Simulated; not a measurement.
Pair distribution function (Co-Si) of CoSi (B20 type), cell Co32Si32, begun in the crystal structure, held near 10 GPa [in the run: it stayed crystalline; mean temperature 292 K (target 300 K); density 6.86 g/cm³, volume -4 % from the start crystal's; one k-point, which a denser mesh shifts by 0.0 GPa in pressure and 0.02 eV/Å in forces], from MD at 292 K. All values below come from PBE (plane waves, PAW). Volume per atom 10.53 Å³, mean pressure 9.7 GPa.

(r (Å), g(r)): (1.46, 0.00); (1.50, 0.00); (1.54, 0.00); (1.58, 0.00); (1.62, 0.00); (1.66, 0.00); (1.70, 0.00); (1.74, 0.00); (1.78, 0.00); (1.82, 0.00); (1.86, 0.00); (1.90, 0.00); (1.94, 0.00); (1.98, 0.00); (2.02, 0.00); (2.06, 0.00); (2.10, 0.01); (2.14, 0.06); (2.18, 0.66); (2.22, 2.85); (2.26, 6.86); (2.30, 10.4); (2.34, 11.0); (2.38, 9.05); (2.42, 6.31); (2.46, 3.61); (2.50, 1.58); (2.54, 0.60); (2.58, 0.16); (2.62, 0.04); (2.66, 0.01); (2.70, 0.00); (2.74, 0.00); (2.78, 0.00); (2.82, 0.00); (2.86, 0.00); (2.90, 0.00); (2.94, 0.00); (2.98, 0.00); (3.02, 0.00); (3.06, 0.00); (3.10, 0.00); (3.14, 0.00); (3.18, 0.00); (3.22, 0.00); (3.26, 0.00); (3.30, 0.00); (3.34, 0.01); (3.38, 0.05); (3.42, 0.21); (3.46, 0.53); (3.50, 1.12); (3.54, 1.72); (3.58, 2.00); (3.62, 1.83); (3.66, 1.26); (3.70, 0.64); (3.74, 0.28); (3.78, 0.08); (3.82, 0.02); (3.86, 0.01); (3.90, 0.03); (3.94, 0.10); (3.98, 0.33); (4.02, 0.86); (4.06, 1.63); (4.10, 2.57); (4.14, 3.03); (4.18, 2.75); (4.22, 1.85); (4.26, 1.00); (4.30, 0.39); (4.34, 0.15)

Problem. From these data, give where the first shell ends and the number of neighbours in it.

Solution. g is nil from 2.7 to 3.3 Å, so any cut there serves; 7.0 Si round each Co and 7.0 Co round each Si in the shell, from n = 4πρ∫r²g(r)dr.
